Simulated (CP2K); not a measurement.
Several settings converged on the (001) slab of H2 (cut from a parent of space group no. 194; 4 atoms in the cell)

```xyz
4
Lattice="3.8209 0.0000 0.0000 -1.9105 3.3090 0.0000 0.0000 0.0000 17.2489" Properties=species:S:1:pos:R:3 pbc="T T T"
H      0.0000     2.2060     7.0000
H      1.9105     1.1030    10.2489
H      1.9105     1.1030     9.5107
H      0.0000     2.2060     7.7382
```

Base method: PBE, GPW, DZVP-MOLOPT-SR-GTH basis, GTH-PBE potentials (GTH_POTENTIALS) (CP2K).

Base settings: CUTOFF = 450 Ry; REL_CUTOFF = 50 Ry; SMEAR/METHOD = FERMI_DIRAC; ELECTRONIC_TEMPERATURE = 580.23 K; KPOINTS/SCHEME = MONKHORST-PACK 3 3 1; XC_FUNCTIONAL = PBE; H/BASIS_SET = DZVP-MOLOPT-SR-GTH; H/POTENTIAL = GTH-PBE-q1; METHOD = GPW; EPS_DEFAULT = 1e-11.

**The vacuum**

The mesh stays at the base's, so the ladder's end is converged at best in this setting alone.

Only quantities that move along the ladder and can be compared are tabulated; forces are left out, as grid noise moves with the cell; the gap is left out on so coarse a mesh.

```tsv
vacuum between outermost atoms (Å)	free energy less the last step's (meV/atom)
3.0	2.31
4.0	1.30
5.0	0.44
6.0	0.11
7.0	0.02
8.0	0.01
10.0	0.00
12.0	0.00
14.0	0.00
17.0	0.00
20.0	0.00
25.0	0.00
30.0	0.00
```

Smallest vacuum between outermost atoms (Å) that holds the free energy within 2 meV/atom of the last step, with all finer ones: 4.0; the step before is off by 2.3 meV/atom.

**The k-point mesh**

Moved along: GAMMA_CENTERED.

Only quantities that move along the ladder and can be compared are tabulated.

```tsv
KPOINTS/SCHEME	free energy less the last step's (meV/atom)	largest difference of a force vector from the last step's (eV/Å)
MONKHORST-PACK 2 2 1	3.65	0.045
MONKHORST-PACK 3 3 1	0.03	0.001
MONKHORST-PACK 4 4 1	0.01	0.000
MONKHORST-PACK 5 5 1	0.00	0.000
MONKHORST-PACK 6 6 1	0.00	0.000
MONKHORST-PACK 7 7 1	0.00	0.000
MONKHORST-PACK 9 9 1	0.00	0.000
MONKHORST-PACK 10 10 1	0.00	0.000
MONKHORST-PACK 12 12 1	0.00	0.000
MONKHORST-PACK 14 14 1	0.00	0.000
MONKHORST-PACK 16 16 1	0.00	0.000
MONKHORST-PACK 19 19 1	0.00	0.000
```

Coarsest KPOINTS/SCHEME that holds the forces within 0.005 eV/Å of the last step, with all finer ones: MONKHORST-PACK 3 3 1; the step before is off by 0.045 eV/Å.

Coarsest KPOINTS/SCHEME that holds the free energy within 0.5 meV/atom of the last step, with all finer ones: MONKHORST-PACK 3 3 1; the step before is off by 3.7 meV/atom.

**The cutoff of the density grid**

The mesh stays at the base's, so the ladder's end is converged at best in this setting alone.

Only quantities that move along the ladder and can be compared are tabulated; the gap is left out on so coarse a mesh.

| CUTOFF | largest difference of a force vector from the last step's (eV/Å) |
|---|---|
| 220 Ry | 0.022 |
| 270 Ry | 0.001 |
| 320 Ry | 0.001 |
| 380 Ry | 0.000 |
| 450 Ry | 0.000 |
| 540 Ry | 0.000 |
| 680 Ry | 0.000 |
| 900 Ry | 0.000 |

Coarsest CUTOFF that holds the forces within 0.02 eV/Å of the last step, with all finer ones: 270 Ry; the step before is off by 0.022 eV/Å.

On the base run: the starting cell comes from a database of computed structures (which also holds hypothetical and non-ambient phases and stackings), without a prior relaxation at this level. The slab is cut from that crystal, and its faces are unrelaxed. Its lattice was rescaled by up to half a per cent. Values carry the incompleteness of an atom-centred basis.
